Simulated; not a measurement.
## Relaxation of the atoms of a (101) slab of GePt (cut from a parent of space group no. 62; 24 atoms in the cell) at several settings

```yaml
crystal:
  lattice:
    - [3.65207, 0.00000, 0.00000]
    - [0.00000, 8.21994, 0.00000]
    - [0.00000, 0.00000, 23.83290]
  atoms:
    - { symbol: Ge, position: [0.75000, 0.46855, 0.25175] }
    - { symbol: Ge, position: [0.25000, 0.20034, 0.28624] }
    - { symbol: Ge, position: [0.25000, 0.79362, 0.31718] }
    - { symbol: Ge, position: [0.75000, 0.40521, 0.39662] }
    - { symbol: Ge, position: [0.75000, 0.99849, 0.42757] }
    - { symbol: Ge, position: [0.25000, 0.73028, 0.46205] }
    - { symbol: Ge, position: [0.25000, 0.32356, 0.49300] }
    - { symbol: Ge, position: [0.75000, 0.93514, 0.57244] }
    - { symbol: Ge, position: [0.75000, 0.52842, 0.60338] }
    - { symbol: Ge, position: [0.25000, 0.26021, 0.63786] }
    - { symbol: Ge, position: [0.25000, 0.85349, 0.66881] }
    - { symbol: Ge, position: [0.75000, 0.46508, 0.74825] }
    - { symbol: Pt, position: [0.75000, 0.70067, 0.39111] }
    - { symbol: Pt, position: [0.25000, 0.49816, 0.32269] }
    - { symbol: Pt, position: [0.25000, 0.20241, 0.39046] }
    - { symbol: Pt, position: [0.75000, 0.99642, 0.32334] }
    - { symbol: Pt, position: [0.75000, 0.23060, 0.56692] }
    - { symbol: Pt, position: [0.25000, 0.02809, 0.49851] }
    - { symbol: Pt, position: [0.25000, 0.73234, 0.56627] }
    - { symbol: Pt, position: [0.75000, 0.52636, 0.49916] }
    - { symbol: Pt, position: [0.75000, 0.76054, 0.74273] }
    - { symbol: Pt, position: [0.25000, 0.55803, 0.67432] }
    - { symbol: Pt, position: [0.25000, 0.26227, 0.74208] }
    - { symbol: Pt, position: [0.75000, 0.05629, 0.67497] }
```

Base: the program with PBE, PAW files. Its settings: kpoints.mp_grid.grid = 5 3 1; hamiltonian.xc = pbe; hamiltonian.pseudopotentials = {kind: paw} (the program's default PAW files); scf.occupations.method = fermi_dirac; scf.occupations.width = 0.0073 Ry.

Each line gives the change from the base single point and the result:

- atoms moved at random; relax: default → atoms; relax.f_tol: default → 0.1 eV/Å: pressure averaged over the cell with its vacuum 1.40 GPa; largest force (vector length) 0.111 eV/Å; relaxation steps 5; free energy against the base single point -48.2 meV/atom.
- atoms moved at random; relax: default → atoms; relax.f_tol: default → 0.005 eV/Å: pressure averaged over the cell with its vacuum 1.32 GPa; largest force (vector length) 0.002 eV/Å; relaxation steps 10; free energy against the base single point -48.4 meV/atom.
- relax: default → atoms: pressure averaged over the cell with its vacuum 1.31 GPa; largest force (vector length) 0.010 eV/Å; relaxation steps 10; free energy against the base single point -48.4 meV/atom.

The starting cell comes from a database of computed structures (which also holds hypothetical and non-ambient phases and stackings), without a prior relaxation at this level. The slab is cut from that crystal, and its faces are unrelaxed in the base single point; the three runs above relax them at a fixed cell. Its lattice was rescaled in the plane by a random factor within 2.5 % of one. Spin polarisation is off. The two faces of this cut differ, and no dipole correction was used. In the base run, forces exceed 1 eV/Å. Without a gap this mesh is coarse (it stands for a supercell whose shortest in-plane vector is 18 Å).

Keys are those of the program.
